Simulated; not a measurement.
BN, response to strain

Take BN in the zinc blende structure (space group F-43m, No. 216; a = 3.6247 Å) as the base. Axes: x, y, z lie along the cube axes.

Strains are applied to the cell and any free atomic positions relax.

The values are results of Kohn–Sham DFT with the PBE functional, run with PAW and 420 eV plane waves, spin-orbit coupling left out, not measurements.

Candidates:
(a) uniaxial strain ε_zz = −1.50 %
(b) uniaxial strain ε_zz = +2.00 %
(c) uniaxial strain ε_zz = −3.00 %

Notes on the quantities. energy relative to the base: free energy F.

Q: Order them by energy relative to the base, lowest first.

A: (a) uniaxial strain ε_zz = −1.50 % (+3.3 meV/atom), (b) uniaxial strain ε_zz = +2.00 % (+5.7 meV/atom), (c) uniaxial strain ε_zz = −3.00 % (+13 meV/atom)

Whether these cells are dynamically stable was not tested.
